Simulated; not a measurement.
Consider this model of amorphous Ge54Se108.

```xyz
162
Lattice="17.0042 -0.0556 -0.2782 -0.0556 17.0977 -0.1569 -0.2782 -0.1569 16.4640" Properties=species:S:1:pos:R:3 pbc="T T T"
Ge     6.3239    15.6522    15.6024
Ge    13.6583     0.7408     9.7334
Ge    13.5659     5.0569    14.9066
Ge     9.6325    14.4187    15.1220
Ge     1.3247     8.8857     7.5569
Ge    11.2981     2.0587    15.6121
Ge     3.5439    15.3410     6.9792
Ge     2.8459     9.6372     1.0524
Ge     3.5597    12.8650    13.0251
Ge     6.7466     4.6557    10.2725
Ge    13.2086    14.9069    10.6280
Ge    15.3829     2.3642     3.3376
Ge     3.6461    16.3942     0.7865
Ge     1.9305     8.7830    14.1042
Ge    12.8153    11.5348    16.0637
Ge    13.6740    12.1172     5.4621
Ge    11.8853     8.7247     3.2998
Ge    13.7978     7.5512    12.2210
Ge     1.9480     8.5648    10.5577
Ge     7.8134    10.7331     9.6170
Ge     5.3795     7.8585    16.0409
Ge    14.2017     2.8460     6.6547
Ge    16.2779    13.1412     3.0878
Ge    10.7651    12.2476     4.4345
Ge     9.3699     5.6264     3.7910
Ge     5.3321     4.5760    13.4675
Ge     6.7820    11.8090     3.6042
Ge    12.5649     6.9087     9.0946
Ge     6.1783     1.2830     8.4799
Ge    16.4877    10.0746     5.1920
Ge     8.9119     1.4171     7.1243
Ge     9.0284     7.2820    10.2428
Ge     2.9716     4.3722     3.6377
Ge     1.9580    12.6375     8.5844
Ge    16.3051    15.0163     9.9111
Ge     0.7972     2.2794     6.1204
Ge     0.3217     0.9391    11.8538
Ge     5.7269    15.0229    10.2383
Ge     9.1266    15.6384     4.4978
Ge     7.5927     4.8500     6.5561
Ge     6.9481     9.3009    12.5618
Ge     1.2443     2.4298    14.3059
Ge     6.7865    13.2748     7.1806
Ge     6.9493    15.2687     1.5773
Ge    12.1341    12.6783    13.0167
Ge     0.1908    12.0568    11.9703
Ge     7.7747     3.0435    14.7513
Ge    13.0521     6.4886     5.2774
Ge     7.2002     4.4315     1.7243
Ge    12.8011    16.5788     0.0902
Ge     4.7456     8.9696     3.4730
Ge     2.9035    13.0570     1.6176
Ge    13.6675     8.3146    -0.2370
Ge     0.0125     2.2406     0.4434
Se     0.8233     4.3893     1.8833
Se     2.0792     6.9959    12.2715
Se    11.2128     0.9672     1.1904
Se     0.1333     0.9239     4.2859
Se     2.2763    10.8454    11.4878
Se     2.0199    14.5745    16.2880
Se     5.8284     6.7925     3.7589
Se     2.8084     7.4667    16.1910
Se    15.0103    16.1328     1.0719
Se    11.7920    14.3565     0.1228
Se    12.4748    12.6613    10.5771
Se    16.0724    10.6985     2.9375
Se    10.4243    14.3830    12.8844
Se    12.7520    11.3543     3.3230
Se    11.7489     5.4868     3.4773
Se     4.4312    13.0500     6.7812
Se     8.3180     1.0204     9.4708
Se    16.1956     3.4680    14.6870
Se     4.0347     2.0526     3.4818
Se     8.1078    12.5661    15.6731
Se    10.3670    16.8217     6.1500
Se    15.1964    15.1308    12.0188
Se     8.1710    17.0182     2.7882
Se     5.6893    10.1447     5.2645
Se     4.3194     5.8319     5.2210
Se    12.4723     2.1935     8.2291
Se     7.1348     5.3613    14.8939
Se    16.2279     2.0725     7.6738
Se     2.7949     1.3472     7.1085
Se     5.3158    10.0950     1.3146
Se     6.7155    16.0343    12.1661
Se     8.6299     3.9971    11.3986
Se     2.5096     1.2767     1.7824
Se     8.0404     3.5929     3.8848
Se    14.8467     9.9844    15.9771
Se     8.4835    16.5392    15.1334
Se     4.3875    16.7213     9.1090
Se     5.0770     9.4233    14.0710
Se     8.7842     6.8746     5.6897
Se    15.4295    11.1107    13.2149
Se    14.7356    10.4558     6.7633
Se     1.2553    13.9605    12.9333
Se     7.1306    14.2489     4.9708
Se    14.7223     1.9587     1.0981
Se     5.9666    14.2364    13.5815
Se     3.7009     0.0018     5.3660
Se     5.0922     3.2760     9.1281
Se     0.6188     0.0785    14.0715
Se    11.6398    12.4171     6.6945
Se    11.7572    16.7930    10.7671
Se    15.2793    13.6854     0.9569
Se    14.7273     6.3810     0.5111
Se     5.9243     2.2639    13.3770
Se    14.0909    13.2162    14.3268
Se     1.2751    14.7068     7.3523
Se    -0.2565     7.6001    14.7798
Se     4.9773     5.7732    11.4596
Se     4.7957     0.3017    15.8068
Se     8.9907    10.7156     4.1693
Se     8.5916    11.0909    12.8488
Se     1.5997    11.0224     6.4139
Se     5.8915     9.5655    10.4202
Se    14.5427     5.5180     9.2939
Se     4.2831    13.1904    10.5597
Se    10.9442    14.4503     3.5346
Se    16.4623    12.6763     9.3142
Se    13.1450     8.9133    10.3980
Se    11.6232     8.9744     0.8025
Se    15.0473    14.0201     5.0036
Se     1.7268     2.8768    11.9789
Se     8.6363     6.3838     1.6049
Se    10.7750     5.6546    10.1646
Se     6.7326     1.0654     6.1554
Se     0.1365     7.8184     5.7618
Se    15.9882     8.6019    12.5550
Se    12.9486     0.5375    14.6601
Se     2.3707     8.8612     3.2711
Se    13.4013     1.9331     4.6146
Se     1.5634    11.3678     0.1816
Se    16.1027     4.6831     3.1667
Se    14.2267     7.9054     3.7475
Se     1.5405     4.4970     5.7543
Se     8.1615    12.6119    11.0456
Se    11.5753    10.6249    13.9677
Se    14.8082     5.1649     6.3082
Se     7.9330    11.1962     7.2839
Se     1.0097    16.6620     9.8611
Se     7.2428     6.4897     8.7220
Se     1.5030    13.8497     3.6407
Se     2.9625     3.1338    15.9926
Se    14.3128    15.6278     8.4979
Se    11.9588     7.8258     6.9375
Se    15.1444     1.9420    11.1628
Se     4.7868    15.4114     2.6946
Se     7.6643    14.7695     8.7973
Se    14.2243     5.2679    11.6882
Se    -0.1570     8.9121     9.4519
Se     8.1208     2.5160     0.5794
Se     3.3280     8.1439     8.5840
Se     9.7706     2.2105    13.7212
Se    12.2958     7.3502    14.1161
Se     4.8802     4.8862     1.4158
Se     8.2508     7.2655    12.5230
Se    12.0550     4.3798    -0.0672
Se     3.1775     4.9673    14.4287
Se     8.4090    13.3334     1.5196
Se     9.8211     9.4158     9.5078
Se     9.8063     3.5923     6.8779
```

Computed with PBE, scalar-relativistic without spin-orbit coupling, PAW (unnamed code default set, large-core Se) (plane waves to 420 eV).

A CHGNet melt-quench gave the starting glass, which DFT then relaxed. The hot cell started wider than the set density and was brought back towards it in steps. It is the lowest in DFT energy of 8 quenches. It is a model cell: composition and starting density were chosen by hand, and all elements were melted together. No dispersion term was used. Its density started from a set value of 4.32 and ended at 4.32 g/cm³. The quench (nominally 43 K/ps over its main leg) was far faster than any real one, so the model tends to hold more defects than a real film. One small periodic cell is one sample of the glass; other quenches scatter about these values. The volume was held where the preparation left it and the shape relaxed, at a PBE pressure of 1.2 GPa. Stress components on the final sampling reach 1.2 GPa.

Bonds are counted up to Ge-Ge 2.85 Å, Ge-Se 2.88 Å, Se-Se 2.76 Å.

**Question.** Give the coordination numbers, mean bond lengths and angles.

**Answer.** 
| Item | Value |
|---|---|
| Mean coordination of Ge | 3.81 (10 with 3, 44 with 4) |
| Mean coordination of Se | 2.13 (2 with 1, 90 with 2, 16 with 3) |
| Mean Ge-Se bond | 2.453 Å (spread 0.101 Å, 204 counted) |
| Mean Se-Se bond | 2.438 Å (spread 0.116 Å, 13 counted) |
| Mean Ge-Ge bond | 2.522 Å (spread 0.000 Å, 1 counted) |
| Bond angle at Ge | mean 107.5°, spread 10.8° |
| Bond angle at Se | mean 97.1°, spread 14.0° |
